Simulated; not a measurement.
**MgF2 (Pa-3, No. 205, 12 atoms in the cell; start mp-1746; a measured phase of this formula has another space group)**

These are PBEsol (plane waves, PAW) values and carry that method's errors.

Settings: plane-wave cutoff 520 eV, 8×8×8 k mesh, Fermi–Dirac smearing 0.01 eV, scalar-relativistic PAW data made under PBE.

Cell (relaxed at this level):

```xyz
12
Lattice="4.9536 0.0000 0.0000 0.0000 4.9536 0.0000 0.0000 0.0000 4.9536" Properties=species:S:1:pos:R:3 pbc="T T T"
Mg     0.0000     2.4768     2.4768
Mg     2.4768     2.4768     0.0000
Mg     2.4768     0.0000     2.4768
Mg     0.0000     0.0000     0.0000
F      1.6846     0.7922     4.1614
F      3.2690     4.1614     0.7922
F      0.7922     4.1614     1.6846
F      4.1614     0.7922     3.2690
F      4.1614     1.6846     0.7922
F      0.7922     3.2690     4.1614
F      3.2690     3.2690     3.2690
F      1.6846     1.6846     1.6846
```

For MgF2 (Pa-3, No. 205, 12 atoms in the cell; start mp-1746; a measured phase of this formula has another space group), the band gap is 6.82 eV (direct).

The computed numbers hold no vibrational or temperature effects.

A start named mp-… is a Materials Project structure, which need not be a measured phase.
